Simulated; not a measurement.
InAs, alloy series

The reference is InAs in the zinc blende structure (space group F-43m, No. 216; a = 6.087 Å).

The other end (x = 1) is GaAs in the zinc blende structure (space group F-43m, No. 216): 22.66 Å³/atom, gap 0.42 eV.

Ga replaces a fraction x of In; each row is one arrangement (x, atoms in the cell, starting space group or random), fully relaxed.

All numbers come from PBEsol (PAW; 420 eV plane waves; scalar-relativistic without spin-orbit coupling), earlier PAW set.

```tsv
Ga fraction x	volume per atom (Å³/atom)
0	28.197
0.25 (R3m, 8 atoms)	26.822
0.5 (P-4m2, 4 atoms)	25.344
0.75 (Amm2, 8 atoms)	?
1	22.657
```

Q: Fit V(x) = (1 − x) V(0) + x V(1) − b x(1 − x) with the ends held (b = 0 is Vegard's rule) to the rows shown and predict the withheld row.

A: Least squares on the printed values gives b = 0.19 Å³/atom, against 24.042 Å³/atom from the straight line alone (largest residual 0.046 Å³/atom); this predicts 24.006 Å³/atom, and the run gives 24.029 Å³/atom, 0.023 higher.

Each cell is one ordered arrangement of few atoms, which overstates ordering effects compared with a random alloy. No phonon test of stability was made. All final runs are without spin polarisation.
